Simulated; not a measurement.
**Y, element substitutions**

Start from Y in the hcp (Mg type) structure (space group P6_3/mmc, No. 194).

```
Y
1.0
    3.59943     0.00000     0.00000
   -1.79972     3.11720     0.00000
    0.00000     0.00000     5.58709
Y
2
Direct
  0.33333   0.66667   0.75000
  0.66667   0.33333   0.25000
```

Each row replaces one element on all its sites; cell and atoms are relaxed.

Level of theory: PBEsol/PAW, spin-orbit coupling left out.

```tsv
change	c/a ratio	density
base	1.552	4.71 g/cm³
Y → Cr	1.789	?
Y → Sr	?	2.78 g/cm³
Y → Ba	?	?
```

Q: What belongs in the blanks?

A: 
- Y → Cr, density: 7.52 g/cm³
- Y → Sr, c/a ratio: 1.643
- Y → Ba, c/a ratio: 1.635
- Y → Ba, density: 3.94 g/cm³

Stability against distortions was not tested. As relaxed here, Ba is a hypothetical phase, not in the database extracts checked. Starting moments died away, wholly or in part, for Y → Cr; another magnetic solution may exist. All final runs are without spin polarisation. Real Cr is antiferromagnetic at low temperature and ambient pressure, an order that this cell doesn't hold. This is not the structure that Cr has at room temperature and ambient pressure. This is not the structure that Sr has at room temperature and ambient pressure.
